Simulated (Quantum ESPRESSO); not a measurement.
**A self-consistent single point of AgBr (Fm-3m, 2 atoms in the cell) with Quantum ESPRESSO**

Method of the run: PBE, SSSP 1.1.2 efficiency (PBE) pseudopotentials (plane waves; Quantum ESPRESSO).

Input:

```fortran
&control
 calculation = 'scf'
 prefix = 'scf'
 outdir = './tmp/'
 pseudo_dir = './'
 tprnfor = .true.
 tstress = .true.
/
&system
 ibrav = 0
 celldm(1) = 7.7100941677
 nat = 2
 ntyp = 2
 ecutwfc = 60
 ecutrho = 480
 occupations = 'smearing'
 smearing = 'fermi-dirac'
 degauss = 0.0036749
/
&electrons
 conv_thr = 1.0d-10
/
ATOMIC_SPECIES
Ag   107.8682  Ag_ONCV_PBE-1.0.oncvpsp.upf
Br    79.9040  br_pbe_v1.4.uspp.F.UPF
ATOMIC_POSITIONS bohr
Ag    0.0000000000    0.0000000000    0.0000000000
Br    5.4518598695    5.4518598695    5.4518598695
K_POINTS automatic
10 10 10  0 0 0
CELL_PARAMETERS alat
   0.0000000000     0.7071067812     0.7071067812
   0.7071067812     0.0000000000     0.7071067812
   0.7071067812     0.7071067812     0.0000000000
```

Output, abridged:

```
     Message from routine setup:
     using ibrav=0 with symmetry is DISCOURAGED, use correct ibrav instead
     G-vector sticks info
     --------------------
     sticks:   dense  smooth     PW     G-vecs:    dense   smooth      PW
     Sum        1957     967    301                57439    20179    3383

     bravais-lattice index     =            0
     lattice parameter (alat)  =       7.7101  a.u.
     unit-cell volume          =     324.0888 (a.u.)^3
     number of atoms/cell      =            2
     number of atomic types    =            2
     number of electrons       =        26.00
     number of Kohn-Sham states=           17
     kinetic-energy cutoff     =      60.0000  Ry
     charge density cutoff     =     480.0000  Ry
     scf convergence threshold =      1.0E-10
     mixing beta               =       0.7000
     number of iterations used =            8  plain     mixing
     Exchange-correlation=  SLA  PW   PBX  PBC
                           (   1   4   3   4   0   0   0)

     crystal axes: (cart. coord. in units of alat)
               a(1) = (   0.000000   0.707107   0.707107 )
               a(2) = (   0.707107   0.000000   0.707107 )
               a(3) = (   0.707107   0.707107   0.000000 )

     reciprocal axes: (cart. coord. in units 2 pi/alat)
               b(1) = ( -0.707107  0.707107  0.707107 )
               b(2) = (  0.707107 -0.707107  0.707107 )
               b(3) = (  0.707107  0.707107 -0.707107 )

     ./Ag_ONCV_PBE-1.0.oncvpsp.upf
     Pseudo is Norm-conserving, Zval = 19.0
     Using radial grid of 1398 points,  6 beta functions with:

     ./br_pbe_v1.4.uspp.F.UPF
     Pseudo is Ultrasoft + core correction, Zval =  7.0
     Using radial grid of  879 points,  6 beta functions with:
     Q(r) pseudized with  8 coefficients,  rinner =    1.100   1.100   1.100
                                                       1.100   1.100

     atomic species   valence    mass     pseudopotential
     Ag               19.00   107.86820     Ag( 1.00)
     Br                7.00    79.90400     Br( 1.00)

     48 Sym. Ops., with inversion, found

   Cartesian axes

     site n.     atom                  positions (alat units)
         1        Ag     tau(   1) = (   0.0000000   0.0000000   0.0000000  )
         2        Br     tau(   2) = (   0.7071068   0.7071068   0.7071068  )

     number of k points=    47  Fermi-Dirac smearing, width (Ry)=  0.0037
                       cart. coord. in units 2pi/alat
        k(    1) = (   0.0000000   0.0000000   0.0000000), wk =   0.0020000
        k(    2) = (   0.0707107   0.0707107  -0.0707107), wk =   0.0160000
        k(    3) = (   0.1414214   0.1414214  -0.1414214), wk =   0.0160000
   [... 44 lines left out ...]

     Dense  grid:    57439 G-vectors     FFT dimensions: (  54,  54,  54)

     Smooth grid:    20179 G-vectors     FFT dimensions: (  40,  40,  40)

     Initial potential from superposition of free atoms

     starting charge      25.9997, renormalised to      26.0000

     Self-consistent Calculation

     iteration #  1     ecut=    60.00 Ry     beta= 0.70
     Davidson diagonalization with overlap
     ethr =  1.00E-02,  avg # of iterations =  4.0

     Threshold (ethr) on eigenvalues was too large:
     Diagonalizing with lowered threshold

     Davidson diagonalization with overlap
     ethr =  5.15E-04,  avg # of iterations =  1.1

     total energy              =    -334.16967293 Ry
     estimated scf accuracy    <       0.13282272 Ry

     iteration #  2     ecut=    60.00 Ry     beta= 0.70
     Davidson diagonalization with overlap
     ethr =  5.11E-04,  avg # of iterations =  2.0

     total energy              =    -334.20361185 Ry
     estimated scf accuracy    <       0.08120089 Ry

     iteration #  3     ecut=    60.00 Ry     beta= 0.70
     Davidson diagonalization with overlap
     ethr =  3.12E-04,  avg # of iterations =  2.0

     total energy              =    -334.22300437 Ry
     estimated scf accuracy    <       0.00085611 Ry

   [... 5 blocks of this kind left out ...]

     iteration #  9     ecut=    60.00 Ry     beta= 0.70
     Davidson diagonalization with overlap
     ethr =  8.47E-12,  avg # of iterations =  3.0

     total energy              =    -334.22325198 Ry
     estimated scf accuracy    <          2.3E-10 Ry

     iteration # 10     ecut=    60.00 Ry     beta= 0.70
     Davidson diagonalization with overlap
     ethr =  8.98E-13,  avg # of iterations =  2.0

     End of self-consistent calculation

          k = 0.0000 0.0000 0.0000 (  2637 PWs)   bands (ev):

   -82.0884 -45.5699 -45.5699 -45.5699  -6.8158   5.3753   5.3753   5.3753
     5.3759   5.3759   6.2910   6.2910   6.2910   8.8542  18.0854  18.0854
    18.0854

          k = 0.0707 0.0707-0.0707 (  2568 PWs)   bands (ev):

   -82.0884 -45.5700 -45.5699 -45.5699  -6.7780   5.1099   5.1099   5.1935
     5.4019   5.4019   5.9911   6.5993   6.5993   9.4325  17.0978  17.8974
    17.8974

   [... 45 blocks of this kind left out ...]

     the Fermi energy is     8.5750 ev

!    total energy              =    -334.22325198 Ry
     estimated scf accuracy    <          6.5E-12 Ry
     smearing contrib. (-TS)   =      -0.00000048 Ry
     internal energy E=F+TS    =    -334.22325150 Ry

     The total energy is F=E-TS. E is the sum of the following terms:
     one-electron contribution =    -180.39950635 Ry
     hartree contribution      =      98.46316965 Ry
     xc contribution           =     -53.30322395 Ry
     ewald contribution        =    -198.98369085 Ry

     convergence has been achieved in  10 iterations

     Forces acting on atoms (cartesian axes, Ry/au):

     atom    1 type  1   force =    -0.00000000   -0.00000000   -0.00000000
     atom    2 type  2   force =     0.00000000    0.00000000    0.00000000

     Total force =     0.000000     Total SCF correction =     0.000000

          total   stress  (Ry/bohr**3)                   (kbar)     P=       15.72
   0.00010684   0.00000000   0.00000000           15.72        0.00        0.00
   0.00000000   0.00010684   0.00000000            0.00       15.72        0.00
   0.00000000   0.00000000   0.00010684            0.00        0.00       15.72

   JOB DONE.
```

The run converged in 10 iterations.

The starting cell has typed, rounded lattice constants, without a prior relaxation at this level.

Cost on one core of a shared machine: roughly 30 s.
